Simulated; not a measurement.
Sn on the Si site in alpha quartz (start: the Si site; 72-site cell, 2×2×2 Γ-centred sampling), O-rich (Δμ(Si) = -8.33 eV, Δμ(Sn) = -4.88 eV, bounded by SnO2 (Pnnm); only phases computed here count, gases as isolated molecules at 0 K). Method: PBE, PAW (plane waves to 420 eV). In charge state 0 (not spin-polarised) the formation energy is 1.34 eV. The crystal has 2.49 × 10^22 Si sites per cm³.

### Question
Estimate the equilibrium concentration at 1100 K in the dilute limit, leaving out vibrational entropy and degeneracy. Quartz has turned from alpha to beta by this temperature; use the alpha cell's formation energy and site density all the same.

### Answer
kT = 0.0948 eV; c = N exp(−E_f / kT) = 2.49 × 10^22 × exp(−14.1) ≈ 2 × 10^16 cm^-3. An error of 0.2 eV in E_f moves this by a factor of 8.
